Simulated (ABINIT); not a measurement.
**Several settings converged on SrF₂ (Fm-3m, 3 atoms in the cell)**

```xyz
3
Lattice="0.0000 2.8855 2.8855 2.8855 0.0000 2.8855 2.8855 2.8855 0.0000" Properties=species:S:1:pos:R:3 pbc="T T T"
Sr     0.0000     0.0000     0.0000
F      1.4427     1.4427     1.4427
F      4.3282     4.3282     4.3282
```

Base method: PBE, PAW (JTH v2.0 PBE PAW) (plane waves; ABINIT 10.0.3).

Base settings: pseudos = [Sr.GGA_PBE-JTH.xml, F.GGA_PBE-JTH.xml]; ecut = 24 Ha; pawecutdg = 48 Ha; occopt = 3; tsmear = 0.00073499 Ha; ngkpt = 4 4 4; nshiftk = 1; shiftk = 0 0 0; potentials = JTH v2.0 PBE PAW; nband = 17.

The count of work is k-points × plane waves × bands × iterations; it is no time. Core times come from one kind of shared machine, to one figure; runs under 30 s give none.

**The force threshold of a relaxation**

On SrF₂ (Fm-3m, 3 atoms in the cell): the Sr atom moved by 0.15 angstrom, which lowers the symmetry of the start to I4mm. The lattice is held fixed.

In this ladder: ionmov = 22; ntime = 40.

The mesh stays at the base's, so the ladder's end is converged at best in this setting alone.

Only quantities that move along the ladder and can be compared are tabulated.

These are the values that this program gave, and no reference: the one-centre exchange-correlation terms come from a truncated expansion.

| tolmxf | largest force left (eV/Å) | relaxation steps | core time / last (rough) |
|---|---|---|---|
| 0.00389 Ha/bohr | 0.0200 | 3 | 0.9 |
| 0.00194 Ha/bohr | 0.0200 | 3 | 0.7 |
| 0.000972 Ha/bohr | 0.0200 | 3 | 0.4 |
| 0.000583 Ha/bohr | 0.0200 | 3 | 0.5 |
| 0.000389 Ha/bohr | 0.0008 | 4 | 0.5 |
| 0.000194 Ha/bohr | 0.0008 | 4 | 1 |
| 9.72e-05 Ha/bohr | 0.0008 | 4 | 1 |
| 3.89e-05 Ha/bohr | 0.0008 | 4 | 0.8 |
| 1.94e-05 Ha/bohr | 0.0008 | 4 | 1 |

Coarsest tolmxf that holds the largest force left within 0.005 eV/Å of the last step, with all finer ones: 0.000389 Ha/bohr; the step before is off by 0.019 eV/Å. Rows with equal numbers of relaxation steps do the same work, so the spread of their core times is noise of the shared machine and no effect of the threshold.

**The size of the supercell around a displaced atom**

On SrF₂ (Fm-3m, 6 atoms in the cell), and larger cells.

Steps: 2 x 1 x 1 supercell, one F atom moved by 0.02 angstrom along z; 2 x 2 x 1 supercell, one F atom moved by 0.02 angstrom along z; and so on, with the mesh thinned in proportion.

Only quantities that move along the ladder and can be compared are tabulated.

These are the values that this program gave, and no reference: the one-centre exchange-correlation terms come from a truncated expansion.

```tsv
atoms	largest change of a force by the displacement (eV/Å)	count of work / last	core time / last (rough)
6	0.0945	0.41	0.2
12	0.1009	1.2	0.5
24	0.0981	1.0	1
```

Smallest size that holds the largest change of a force by the displacement within 0.002 eV/Å: not settled: the last two steps still differ by 0.0027 eV/Å, over half the tolerance, so the ladder does not show it.

On the base run: the starting cell has typed, rounded lattice constants, without a prior relaxation at this level. Its lattice was rescaled by up to half a per cent.
